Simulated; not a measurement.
A 65-atom cell of Ga on the Ge site + 1 H in germanium, charge 0, off equilibrium (a step of a relaxation). These are PBE, PAW (plane waves to 420 eV) values and carry that method's errors. 2×2×2 shifted k-points, no spin polarisation. The relaxation began from host sites, with small random moves. Other starts of this defect can end lower.

```
65
Lattice="11.520 0.000 0.000 0.000 11.520 0.000 0.000 0.000 11.520" Properties=species:S:1:pos:R:3 pbc="T T T"
Ga    -0.021    -0.044    -0.076
Ge    -0.078     2.899     2.923
Ge     1.500     1.506     1.573
Ge     1.410     4.318     4.327
Ge     2.891    -0.107     2.935
Ge     2.911     2.928    -0.119
Ge     4.313     1.396     4.328
Ge     4.330     4.337     1.389
Ge    -0.010    -0.006     5.770
Ge    -0.038     2.885     8.610
Ge     1.433     1.434     7.206
Ge     1.387     4.341    10.037
Ge     2.886    -0.034     8.610
Ge     2.861     2.857     5.741
Ge     4.332     1.394    10.047
Ge     4.303     4.303     7.183
Ge    -0.015     5.765     0.011
Ge    -0.028     8.613     2.893
Ge     1.435     7.201     1.443
Ge     1.408    10.024     4.354
Ge     2.863     5.730     2.860
Ge     2.886     8.612    -0.020
Ge     4.304     7.171     4.311
Ge     4.321    10.043     1.427
Ge     0.004     5.773     5.774
Ge     0.009     8.653     8.662
Ge     1.436     7.203     7.223
Ge     1.475    10.084    10.091
Ge     2.889     5.755     8.634
Ge     2.886     8.612     5.772
Ge     4.337     7.188    10.077
Ge     4.340    10.069     7.183
Ge     5.762    -0.009     0.013
Ge     5.719     2.858     2.858
Ge     7.199     1.437     1.444
Ge     7.163     4.301     4.309
Ge     8.620    -0.019     2.892
Ge     8.619     2.885    -0.014
Ge    10.037     1.423     4.344
Ge    10.045     4.323     1.435
Ge     5.779     0.002     5.776
Ge     5.752     2.889     8.638
Ge     7.206     1.438     7.226
Ge     7.193     4.332    10.078
Ge     8.658     0.015     8.671
Ge     8.611     2.885     5.766
Ge    10.100     1.471    10.107
Ge    10.066     4.337     7.181
Ge     5.794     5.790    -0.002
Ge     5.753     8.627     2.893
Ge     7.223     7.225     1.451
Ge     7.190    10.072     4.335
Ge     8.620     5.752     2.893
Ge     8.674     8.678     0.030
Ge    10.068     7.182     4.337
Ge    10.127    10.127     1.478
Ge     5.751     5.752     5.761
Ge     5.767     8.641     8.644
Ge     7.196     7.197     7.202
Ge     7.212    10.081    10.092
Ge     8.641     5.767     8.643
Ge     8.639     8.638     5.770
Ge    10.076     7.215    10.092
Ge    10.076    10.081     7.220
H      2.599     2.503     2.227
```

Problem. Which atoms (counted from 1) feel the largest forces, and how much energy is released by the end of this relaxation?

Solution. 
```csv
atom,Fx,Fy,Fz,size (eV/Å)
Ge3,0.18,0.09,0.05,0.21
H65,-0.05,-0.05,-0.07,0.10
Ge2,-0.07,0.01,0.03,0.08
```
Relaxation lowers the energy by 0.086 eV.
